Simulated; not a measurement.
The slab is alpha-Al2O3(0001), fully hydroxylated, (sqrt3 x sqrt3)R30 cell, 3 oxygen layers, lowest OH layer fixed; cell 8.3 x 8.3 Å at 120°; about 4 Å thick over the host's atoms, 18 atoms held. Calculation: PBE-D3(BJ) (plane waves to 420 eV, PAW). Sampling: 1x1x1 k points. The slab states were run without spin polarisation. Slab thickness, cell and mesh are as stated and are not converged limits. All energies are electronic energies at 0 K, without vibrations. Each state was relaxed from one prepared geometry.

End state of this step: BF3, bound to one O-H group, takes the H of a neighbouring group, which it binds too. Atoms near the product:

```
atom     x (Å)  y (Å)  z (Å)
------  ------  -----  -----
O(1)    -2.146  2.995  6.296
O(4)     0.777  4.116  6.127
O(6)    -1.676  5.484  6.000
O(8)     0.671  6.946  6.208
Al(11)  -0.014  5.540  5.278
H(49)   -0.670  4.920  8.722
H(52)    1.103  4.302  7.024
H(54)   -1.722  5.236  6.941
H(55)    2.472  6.156  6.249
H(56)    0.392  6.963  7.137
B(a0)   -2.928  3.450  7.417
F(a1)    0.160  5.395  8.728
F(a2)   -3.408  2.505  8.290
F(a3)   -2.145  4.383  8.274
```

What energy does it take to move HF into the gas, one a cell, with the surface relaxed behind it, and what are its closest contacts before it leaves?

0.51 eV. Its closest contacts to the rest of the cell: H(49)...F(a3) 1.63 Å, H(49)...H(54) 2.09 Å, F(a1)...H(52) 2.23 Å.
